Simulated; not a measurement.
For SnS (Cmcm, No. 63, 4 atoms in the cell; start mp-559676; a measured phase of this formula has another space group), LDA (PAW) gives:

* **bulk modulus**: 47.8 GPa
* **cohesive energy**: 4.41 eV/atom
* **band gap**: 0.00 eV

What does PBEsol (plane waves, PAW) give for the same quantities?


- bulk modulus: 41.5 GPa (shrinks by 13 %)
- cohesive energy: 3.95 eV/atom (drops by 0.46 eV/atom)
- band gap: 0.02 eV (is nearly the same; read on the 10×10×8 k-mesh of the self-consistent run, so a denser mesh may close it)

Changes are worked out from the printed values.

Unless a cell is named, each level is at its own relaxed cell (LDA 22.37, PBEsol 23.04 Å³/atom).

Levels without +SOC leave out spin–orbit coupling, which shifts energies and cells of such heavy elements.

Levels without +SOC have no spin–orbit coupling; where heavier elements are present it shifts gaps, mostly down, and can invert bands. A gap of zero means that the bands touch or overlap. Density-functional gaps are differences of (generalised) Kohn–Sham levels.

Caveats: the bulk modulus is −V dP/dV from two relaxed cells at ±2 % in volume (LDA, PBEsol); the relaxation could not lower the start's symmetry, so the cell can be a saddle point above a distorted one (LDA, PBEsol). The program's density-functional and Hartree–Fock values are scalar-relativistic unless marked +SOC, with PAW data made under PBE.

A start named mp-… is a Materials Project structure, which need not be a measured phase.
